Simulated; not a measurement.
Step 3 of the relaxation of Mo vacancy in monolayer 1H MoTe2, charge 0: positions (Å) and forces (eV/Å). Method: PBE, PAW (plane waves to 420 eV). 3×3×1 Γ-centred k-points, no spin polarisation. The relaxation began from host sites, with small random moves.

```
47
Lattice="14.2205 0.0000 0.0000 -7.1103 12.3153 0.0000 0.0000 0.0000 20.0000" Properties=species:S:1:pos:R:3:forces:R:3 pbc="T T T"
Te     1.7874     1.0125    11.8202    0.1171   -0.2301    0.1184
Te     1.7246     1.0017     8.2717    0.3111   -0.1573   -0.0713
Mo    -1.8687     5.1342    10.0265   -0.2742    0.1980   -0.2925
Te    -0.0765     4.0123    11.7636   -0.1713   -0.0666    0.1691
Te    -0.0990     3.8935     8.3239   -0.0570    0.2053   -0.1253
Mo    -3.5306     8.2269    10.0165   -0.0243   -0.1618   -0.1434
Te    -1.7785     7.1728    11.8319    0.0358    0.0361    0.1781
Te    -1.7957     7.1523     8.1828    0.0337    0.0970   -0.0410
Mo    -5.3516    11.2247    10.0073    0.1929    0.0288   -0.1070
Te    -3.5536    10.2645    11.8360   -0.0278    0.0045    0.0956
Te    -3.5529    10.2515     8.1829   -0.0144    0.0009   -0.0318
Mo     3.5768     2.0724    10.0512   -0.2791   -0.0533   -0.2164
Te     5.3515     1.0172    11.8301    0.0597    0.0106    0.1100
Te     5.3188     1.0308     8.2008    0.0024    0.0166   -0.0193
Mo     1.7458     5.0737     9.9965    0.2507   -0.2106    0.1176
Te     3.5132     4.1104    11.8423   -0.0062   -0.0013    0.0388
Te     3.5051     4.0721     8.1842   -0.0020   -0.0476   -0.0230
Mo    -0.0174     8.1517     9.9934    0.0798    0.0884   -0.0020
Te     1.7738     7.1637    11.7858   -0.1016    0.0102    0.0398
Te     1.7511     7.1292     8.1925   -0.0545    0.1291   -0.1430
Mo    -1.8165    11.3040    10.0049    0.0414    0.0799   -0.0086
Te     0.0397    10.2752    11.7383    0.0070   -0.0390    0.0319
Te     0.0173    10.2712     8.2404   -0.0097   -0.0342   -0.0610
Mo     7.1256     2.0322    10.0076    0.0766   -0.0173   -0.1628
Te     8.9525     1.0477    11.8058   -0.0233    0.0162    0.0263
Te     8.9216     1.0703     8.1522   -0.0254   -0.0521   -0.0356
Mo     5.2631     5.1178     9.9973    0.0540    0.0328   -0.0396
Te     7.0676     4.1095    11.7893    0.0082   -0.0387    0.0760
Te     7.0686     4.1024     8.2013    0.0141   -0.0299    0.0257
Mo     3.5237     8.2605     9.9640    0.1101   -0.1713    0.0873
Te     5.2789     7.1921    11.7752    0.0122    0.0229    0.0705
Te     5.3073     7.1793     8.1943   -0.0518    0.0154   -0.0349
Mo     1.8634    11.3507     9.9693   -0.1150   -0.0807    0.0768
Te     3.6065    10.3144    11.7897   -0.0339    0.0759   -0.0192
Te     3.6161    10.3286     8.1541   -0.0496    0.0330   -0.0458
Mo    10.6524     2.1546     9.9664   -0.1659    0.1950    0.1339
Te    12.6911     1.2037    11.5961    0.0104    0.1883    0.3189
Te    12.6103     1.2230     8.2574   -0.0669   -0.1656   -0.0010
Mo     8.8539     5.1379     9.9977    0.0650    0.0690   -0.0470
Te    10.6081     4.1298    11.8336    0.0075   -0.0540    0.1011
Te    10.6229     4.1654     8.1536   -0.0530   -0.0381   -0.0275
Mo     7.0812     8.2154    10.0009    0.0929    0.1172   -0.1085
Te     8.8762     7.1963    11.7920   -0.0367   -0.0179    0.1139
Te     8.8821     7.2071     8.2120   -0.0065   -0.0406   -0.0193
Mo     5.4173    11.3103     9.9833    0.1655   -0.1380   -0.1983
Te     7.1059    10.2445    11.8291   -0.0261    0.1051    0.0744
Te     7.1295    10.2399     8.1569   -0.0722    0.0698    0.0213
```

The cell's energy here lies 0.18 eV above the relaxed end, reached after 9 steps.
